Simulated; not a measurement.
A geometry from early in the relaxation of the (0001) surface of W2C in its 1x1 cell (cut with top plane C, bottom plane 3 W), outermost plane spacing 1.18 Å in the ideal cut.

```xyz
27
Lattice="5.2424 0.0000 0.0000 -2.6212 4.5401 0.0000 0.0000 0.0000 29.5000" Properties=species:S:1:pos:R:3 pbc="T T T"
W     -1.8191     3.1507     8.3145
W      0.8021     1.3894     8.3145
W      3.6381     0.0000     8.3145
C      0.0000     3.0267     9.3659
C      2.6212     1.5134     9.3659
W     -0.8611     1.4915    10.5457
W      1.7223     0.0000    10.5457
W      1.7601     3.0485    10.5457
C      0.0000     0.0000    11.7545
W     -1.7426     3.0183    12.9281
W      0.8786     1.5218    12.9281
W      3.4853     0.0000    12.9281
C      0.0000     3.0267    14.1562
C      2.6212     1.5134    14.1562
W     -0.8802     1.5245    15.3846
W      1.7604     0.0000    15.3846
W      1.7410     3.0156    15.3846
C      0.0000     0.0000    16.5613
W     -1.7589     3.0465    17.7664
W      0.8623     1.4936    17.7664
W      3.5178     0.0000    17.7664
C      0.0000     3.0267    18.9471
C      2.6212     1.5134    18.9471
W     -0.8145     1.4108    20.0512
W      1.6291     0.0000    20.0512
W      1.8067     3.1292    20.0512
C      0.0000     0.0000    21.2251
```

Slab: 27 atoms, C9W18, 13.1 Å thick at the start; k 8x8x1, smearing 0.1 eV, dipole-corrected; one frame; symmetry of the start imposed; no spin, no spin-orbit, no U.

Question: Which of the free atoms feel forces over three tenths of the largest in PBE, and what are they?

Answer: 

| atom | Fx (eV/Å) | Fy | Fz |
|---|---|---|---|
| W24 | -0.40 | 0.69 | 0.19 |
| W25 | 0.79 | 0.00 | 0.19 |
| W26 | -0.40 | -0.69 | 0.19 |
| W1 | 0.29 | -0.50 | -0.44 |
| W2 | 0.29 | 0.50 | -0.44 |
| W3 | -0.58 | 0.00 | -0.44 |
| W6 | -0.03 | 0.05 | 0.64 |
| W7 | 0.06 | 0.00 | 0.64 |
| W8 | -0.03 | -0.05 | 0.64 |
| C9 | 0.00 | 0.00 | 0.48 |
| C4 | 0.00 | 0.00 | -0.40 |
| C5 | 0.00 | 0.00 | -0.40 |
| W19 | 0.02 | -0.04 | -0.35 |
| W20 | 0.02 | 0.04 | -0.35 |
| W21 | -0.05 | 0.00 | -0.35 |
| C18 | 0.00 | 0.00 | -0.31 |
